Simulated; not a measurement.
**Step by step: energy of one form of PtC over another**

This concerns the energy of one form of PtC over another. The value is E(A) − E(B), in meV per atom.

A: PtC (rock salt, Fm-3m), 2 atoms in the cell; this is a structure built by hand that this text hasn't matched to a measured one.
```
PtC
1.0
    0.00000     2.23277     2.23277
    2.23277     0.00000     2.23277
    2.23277     2.23277     0.00000
C Pt
1 1
Direct
  0.00000   0.00000   0.00000
  0.50000   0.50000   0.50000
```

B: PtC (zinc blende, F-43m), 2 atoms in the cell; this is a structure built by hand that this text hasn't matched to a measured one.
```xyz
2
Lattice="0.0000 2.3591 2.3591 2.3591 0.0000 2.3591 2.3591 2.3591 0.0000" Properties=species:S:1:pos:R:3 pbc="T T T"
Pt     0.0000     0.0000     0.0000
C      1.1795     1.1795     1.1795
```

Setting: static, neutral cells (PAW) whose structures rest at the PBE level. The program runs with its default PAW set. Other levels take these structures. The lattices are those relaxed with PBE, so at other levels the solids can be strained, which adds to the spread. Neither level's energies include a dispersion term. Spin-orbit coupling is left out. No phonons were computed, so the higher form may be unstable once its symmetry is let go.

Total energies of the cells in eV, at zero smearing width. They compare only within one column; the weights balance every element.

| cell | atoms | weight | PBE | PBEsol |
|---|---|---|---|---|
| A: PtC (rock salt) | 2 | +1 | -12771.03264 | -12627.67875 |
| B: PtC (zinc blende) | 2 | −1 | -12772.18270 | -12628.73214 |

PBE: (-12771.03264) − (-12772.18270) = 1.150 eV; dividing by 2 atoms gives 575 meV/atom.

PBEsol: (-12627.67875) − (-12628.73214) = 1.053 eV; dividing by 2 atoms gives 527 meV/atom.

What follows from the PBE value: Against the thermal energy at 300 K, k_BT = 25.9 meV, the difference of 575.0 meV per atom is 22 k_BT. To turn the order at 1000 K, where k_BT = 86.2 meV, the higher one would need 6.7 k_B per atom more entropy.
